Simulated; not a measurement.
A calculation on cubic perovskite RbZnF₃ returned lattice constant a 4.107 Å, bulk modulus 83.3 GPa, cohesive energy 3.79 eV/atom.

For reference: lattice constant a 4.122 Å (measured, temperature not stated, not corrected to a static lattice; as tabulated in Moreira and Dias (2007), arXiv:cond-mat/0703451).

**Question.** Which level of theory produced these numbers?
A) PBE
B) PBE0
C) LDA
D) r²SCAN

**Answer.** D, r²SCAN

The others give: PBE0 4.135 Å, 76.0 GPa, 3.53 eV/atom; PBE 4.188 Å, 67.9 GPa, 3.59 eV/atom; LDA 4.027 Å, 94.9 GPa, 4.34 eV/atom.

Unless a cell is named, each level is at its own relaxed cell (LDA 13.07, PBE 14.69, PBE0 14.14, r²SCAN 13.85 Å³/atom).

Caveats: the relaxation could not lower the start's symmetry, so the cell can be a saddle point above a distorted one (PBE0, PBE, LDA, r²SCAN). The program's density-functional and Hartree–Fock values are scalar-relativistic unless marked +SOC, with PAW data made under PBE.
